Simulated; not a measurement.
CsSnI3, alloy series

The reference is CsSnI₃ in the cubic perovskite structure (space group Pm-3m, No. 221).

```yaml
crystal:
  lattice:
    - [6.27133, 0.00000, 0.00000]
    - [0.00000, 6.27133, 0.00000]
    - [0.00000, 0.00000, 6.27133]
  atoms:
    - { symbol: Cs, position: [0.00000, 0.00000, 0.00000] }
    - { symbol: Sn, position: [0.50000, 0.50000, 0.50000] }
    - { symbol: I, position: [0.00000, 0.50000, 0.50000] }
    - { symbol: I, position: [0.50000, 0.50000, 0.00000] }
    - { symbol: I, position: [0.50000, 0.00000, 0.50000] }
```

The other end (x = 1) is CsMoI$_{3}$ in the cubic perovskite structure (space group Pm-3m, No. 221; ferromagnetic; a hypothetical phase, not in the database extracts checked): 40.81 Å³/atom, gap zero; this end may not be an ambient phase.

Mo replaces a fraction x of Sn; each row is one arrangement (x, atoms in the cell, starting space group or random), fully relaxed.

Computed with PBE (PAW, no spin-orbit coupling).

Notes on the quantities. mixing energy: to 0.01 eV only: unlike meshes or grids; against an end that may be hypothetical.

| case | volume per atom | mixing energy | largest site moment |
|---|---|---|---|
| base | 49.33 Å³ | – | 0.00 μB |
| x(Mo) = 0.5, 10 atoms, Fm-3m | ___ | 0.00 eV/atom | ___ |
| x(Mo) = 0.5, 10 atoms, P4/mmm (arrangement B) | 45.21 Å³ | +0.01 eV/atom | 2.98 μB |
| x(Mo) = 0.5, 10 atoms, P4/mmm (arrangement A) | 45.03 Å³ | +0.01 eV/atom | 2.90 μB |

Q: Some entries are withheld; estimate them.

A: 
- x(Mo) = 0.5, 10 atoms, Fm-3m, volume per atom: 44.90 Å³
- x(Mo) = 0.5, 10 atoms, Fm-3m, largest site moment: 2.81 μB

Mo is high-spin d⁴ in all these cells (total moment 4 μB per Mo, ferromagnetic); a low-spin state, usual for octahedral 4d ions, and other magnetic orders were not ruled out. The Fm-3m cell and the CsMoI₃ end stay cubic, which leaves out the Jahn–Teller distortion that high-spin d⁴ favours. These are small ordered cells, not random alloys; other orderings at the same x differ. With I present, leaving out spin-orbit coupling can change the band edges. Whether these cells are dynamically stable was not tested. Many cubic perovskites are stable only at high temperature; tilts and polar distortions were not tested.
